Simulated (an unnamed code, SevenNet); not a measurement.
## Bulk modulus of cubic perovskite RbCaF3 (cubic form, which distorts at low temperature) at several levels of theory

No measured value is used here.

```csv
level (code),value (GPa),cell (Å³/atom)
SevenNet-l3i5,45.8,18.45
LDA (unnamed code),___,16.45
PBE (unnamed code),___,18.40
PBEsol (unnamed code),52.7,17.46
r²SCAN (unnamed code),55.1,17.61
HSE06 (unnamed code),50.7,17.97
PBE0 (unnamed code),50.7,17.95
```

### Question
Some entries are withheld; supply them.

### Answer

- LDA (unnamed code), value (GPa): 63.6
- PBE (unnamed code), value (GPa): 47.2

SevenNet-l3i5, LDA, PBE, PBEsol, r²SCAN, HSE06, PBE0: the relaxation could not lower the start's symmetry, so the cell can be a saddle point above a distorted one. Each level is taken at its own relaxed cell. Cutoffs and k meshes differ between the levels. The unnamed code's density-functional and Hartree–Fock values are scalar-relativistic unless marked +SOC, with PAW data made under PBE.

Machine-learned potentials (SevenNet-l3i5) are trained on DFT data: a solid inside that data is no test of them.
